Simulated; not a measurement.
Starting structure for H2O on the 1x1 (110) surface of rutile SnO2 (cut with top plane O), one in a 2x1 cell, started at the site 'over O at depth 1.3 Å'.

Host crystal: rutile SnO2, with a band gap (PBE, scalar-relativistic without spin-orbit coupling).

```
CELL_PARAMETERS angstrom
      6.47684     0.00000     0.00000
      0.00000     6.82701     0.00000
      0.00000     0.00000    32.00000
ATOMIC_POSITIONS crystal
  O  0.00000 0.00000 0.29566
  O  0.50000 0.00000 0.29566
  O  0.25000 0.68503 0.33540
  O  0.75000 0.68503 0.33540
  O  0.25000 0.31497 0.33540
  O  0.75000 0.31497 0.33540
  Sn 0.00000 0.50000 0.34506
  Sn 0.50000 0.50000 0.34506
  Sn 0.25000 0.00000 0.33265
  Sn 0.75000 0.00000 0.33265
  O  0.00000 0.00000 0.37853
  O  0.50000 0.00000 0.37853
  O  0.00000 0.50000 0.40808
  O  0.50000 0.50000 0.40808
  O  0.25000 0.19528 0.44605
  O  0.75000 0.19528 0.44605
  O  0.25000 0.80472 0.44605
  O  0.75000 0.80472 0.44605
  Sn 0.00000 0.00000 0.44265
  Sn 0.50000 0.00000 0.44265
  Sn 0.25000 0.50000 0.45068
  Sn 0.75000 0.50000 0.45068
  O  0.00000 0.50000 0.49078
  O  0.50000 0.50000 0.49078
  O  0.00000 0.00000 0.50922
  O  0.50000 0.00000 0.50922
  O  0.25000 0.69528 0.55395
  O  0.75000 0.69528 0.55395
  O  0.25000 0.30472 0.55395
  O  0.75000 0.30472 0.55395
  Sn 0.00000 0.50000 0.55735
  Sn 0.50000 0.50000 0.55735
  Sn 0.25000 0.00000 0.54932
  Sn 0.75000 0.00000 0.54932
  O  0.00000 0.00000 0.59192
  O  0.50000 0.00000 0.59192
  O  0.00000 0.50000 0.62147
  O  0.50000 0.50000 0.62147
  O  0.25000 0.18503 0.66460
  O  0.75000 0.18503 0.66460
  O  0.25000 0.81497 0.66460
  O  0.75000 0.81497 0.66460
  Sn 0.00000 0.00000 0.65494
  Sn 0.50000 0.00000 0.65494
  Sn 0.25000 0.50000 0.66735
  Sn 0.75000 0.50000 0.66735
  O  0.00000 0.50000 0.70434
  O  0.50000 0.50000 0.70434
  O  0.25000 0.18503 0.72497
  H  0.34264 0.29782 0.72965
  H  0.34264 0.07224 0.72965
```

The numbers are results of PBE with D3(BJ) dispersion (plane waves to 420 eV, PAW), not measurements.

Slab: 51 atoms, 13.1 Å thick at the start under the adsorbate; k 3x3x1, smearing 0.01 eV, dipole-corrected; 22 atoms held, the rest relaxed; no symmetry held; no spin, no spin-orbit, no U. Held atoms (counted from 1): 1, 2, 3, 4, 5, 6, 7, 8, 9, 10, 11, 12, 13, 14, 15, 16, 17, 18, 19, 20, 21, 22.

Question: Which atoms move most when this structure relaxes, how far, and what energy is gained?

Answer: the energy falls by 3.40 eV; the adsorbate came apart. At the end it is bonded to O + Sn. In D3-corrected PBE it is, or lies within 0.03 eV of, the lowest of the starts that converged. Moves over a fifth of the largest (Å, atoms counted from 1):

| atom | Δx | Δy | Δz |
|---|---|---|---|
| O49 | 1.51 | -0.64 | -0.14 |
| H51 | 1.60 | -0.30 | 0.24 |
| H50 | 1.01 | 0.30 | -0.44 |
| O39 | -0.06 | 0.08 | -0.33 |
| O40 | 0.07 | 0.07 | -0.31 |

Path of the relaxation:

```tsv
step	E − E_final (eV)	largest force component (eV/Å)
1	3.402	5.913
5	1.286	1.693
8	0.878	1.286
12	0.350	0.340
15	0.208	0.490
19	0.165	1.181
22	0.017	0.318
27	0.000	0.013
```
